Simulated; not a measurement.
Structure of amorphous Hf18O38Ge (periodic cell):

```
CELL_PARAMETERS angstrom
      9.18483     0.00000     0.00000
      0.00000     9.18483     0.00000
      0.00000     0.00000     9.18483
ATOMIC_POSITIONS crystal
  Hf 0.93327 0.50370 0.17886
  Hf 0.18052 0.18578 0.25677
  Hf 0.87438 0.89111 0.69516
  Hf 0.57319 0.38361 0.95160
  Hf 0.24338 0.26880 0.63787
  Hf 0.03534 0.82427 0.28477
  Hf 0.64272 0.67256 0.22481
  Hf 0.96453 0.22049 0.95871
  Hf 0.07528 0.53545 0.79611
  Hf 0.34250 0.70007 0.04516
  Hf 0.16396 0.94786 0.89152
  Hf 0.86880 0.21496 0.41002
  Hf 0.61850 0.15431 0.67562
  Hf 0.35156 0.94748 0.51597
  Hf 0.53903 0.77472 0.75274
  Hf 0.28607 0.59063 0.42001
  Hf 0.51396 0.23406 0.33660
  Hf 0.66320 0.04561 0.05696
  O  0.87000 0.44835 0.38709
  O  0.52277 0.60676 0.91816
  O  0.32930 0.36426 0.32582
  O  0.16578 0.12656 0.03558
  O  0.21872 0.80658 0.40610
  O  0.51398 0.23064 0.09567
  O  0.86089 0.71874 0.19309
  O  0.22457 0.49096 0.61244
  O  0.10108 0.24033 0.47231
  O  0.98094 0.04460 0.81495
  O  0.11211 0.58980 0.28027
  O  0.23917 0.02843 0.68390
  O  0.86866 0.04515 0.06097
  O  0.66513 0.28968 0.50195
  O  0.36112 0.06187 0.30907
  O  0.40084 0.72600 0.58599
  O  0.16273 0.83009 0.09040
  O  0.67484 0.96097 0.83289
  O  0.74140 0.71131 0.70170
  O  0.55521 0.94972 0.59775
  O  0.57883 0.85709 0.12460
  O  0.11176 0.30380 0.80276
  O  0.73251 0.24813 0.88040
  O  0.42172 0.63205 0.24278
  O  0.42665 0.17424 0.53955
  O  0.70429 0.12849 0.27747
  O  0.02384 0.03521 0.32000
  O  0.37199 0.85696 0.88691
  O  0.46355 0.29329 0.78317
  O  0.92478 0.77175 0.49194
  O  0.65529 0.63760 0.43518
  O  0.04958 0.76970 0.79068
  O  0.98424 0.28592 0.19008
  O  0.94463 0.45637 0.96340
  O  0.82514 0.07840 0.58138
  O  0.69580 0.47942 0.13463
  O  0.90763 0.49313 0.66127
  O  0.22991 0.55110 0.95583
  Ge 0.82247 0.59848 0.52738
```

Methods: PBE, scalar-relativistic without spin-orbit coupling; r2SCAN, scalar-relativistic without spin-orbit coupling; HSE06, scalar-relativistic without spin-orbit coupling. Neutral PBE cell, relaxed on the zone centre alone; sampling for its pressure and energy: a 2×2×2 Γ-centred mesh; Fermi-Dirac width 0.02 eV; no spin polarisation. Exact exchange is cut at the faces of this 9 Å cell, which leaves hybrid gaps a finite-size error.

A CHGNet melt-quench gave the starting glass, which DFT then relaxed. O atoms were pushed apart during the dynamics, to hinder bonds among them. The hot cell started wider than the set density and was brought back towards it in steps. It is the lowest in DFT energy of 2 quenches. It is a model cell: composition and starting density were chosen by hand, and all elements were melted together. No dispersion term was used. Cooling ran many orders faster than in experiment, which tends to leave more defects and strain. Values belong to this one cell and scatter from quench to quench. The volume was free in the relaxation, at fixed shape.

Task: Give the pressure and the spacing of the highest filled and lowest empty levels.

Result: 
| Item | Value |
|---|---|
| Pressure on a 2×2×2 Γ-centred mesh | 0.02 GPa |
| Largest force and stress component on that mesh (the relaxation ran on the zone centre alone) | 0.13 eV/Å and 2.1 GPa |
| Level gap on a 2×2×2 Γ-centred mesh (PBE) | 3.27 eV |
| Level gap at the zone centre (PBE) | 3.26 eV |
| Level gap at the zone centre (r2SCAN) | 3.68 eV |
| Level gap at the zone centre (HSE06) | 4.77 eV |
| Distance between the nearest levels spread over more than a fifth of the atoms or a third of the atoms of their main element (six at least) (PBE, zone centre) | 3.77 eV |

Task: At PBE and the zone centre, how localised are the states just below and above the Fermi level (participation number: the atoms over which a state spreads)?

Result: The highest filled state is spread over 4.0 atoms' worth, largest on O31, with weights by element (charge in smoothed Voronoi cells) O 0.94, Hf 0.06, Ge 0.00. The lowest empty state is spread over 22.6 atoms' worth, largest on Hf17, with weights by element (charge in smoothed Voronoi cells) O 0.51, Hf 0.47, Ge 0.02.

At PBE the levels at the filled edge of the gap are localised (band-tail or defect states), and the nearest spread-out levels lie 3.8 eV apart at the zone centre.

Cut-offs for bonds: Hf-Hf 3.34 Å, Hf-O 2.80 Å, Hf-Ge 2.99 Å, O-O 1.58 Å, O-Ge 2.23 Å, Ge-Ge 2.81 Å. Two cations that share two anions don't count as bonded, nor two that share one unless they lie closer than Hf-Hf 3.25 Å, Hf-Ge 2.91 Å, Ge-Ge 2.57 Å.

Added carriers, by PBE, scalar-relativistic without spin-orbit coupling run with an electronic-structure code on the zone centre alone. Charged cells keep the cell fixed and stand in a uniform background, with no image correction, at a width of 0.01 eV; where the count is odd the moment is locked at 1 μB, unless the neutral cell bore moments. Each starts from the undistorted neutral geometry alone. PBE's self-interaction favours spread-out carriers, so it can miss traps that a hybrid finds.

Task: What happens at PBE when the cell takes an extra electron and the atoms relax?

Result: Relaxation lowers the charged cell by 0.20 eV. The largest moves are O21 0.21 Å, Hf17 0.15 Å, Hf16 0.12 Å, O49 0.09 Å. The level that holds the added charge spreads over 9.3 atoms' worth, most on Hf17 (weight 0.24): a partly localised carrier. No bond crosses its cut-off with a change of over 0.15 Å (metal-metal contacts aside). Made neutral again at that geometry, the cell lies +0.49 eV from the neutral start.

Task: What happens at PBE when the cell takes a hole and the atoms relax?

Result: Relaxation lowers the charged cell by 0.43 eV. The largest moves are O28 0.20 Å, O44 0.14 Å, Hf8 0.11 Å, O31 0.09 Å. The level that was emptied spreads over 3.1 atoms' worth, most on O31 (weight 0.51): a localised (trapped) carrier, which neighbours of that atom can share. No bond crosses its cut-off with a change of over 0.15 Å (metal-metal contacts aside). Made neutral again at that geometry, the cell lies +0.81 eV from the neutral start.
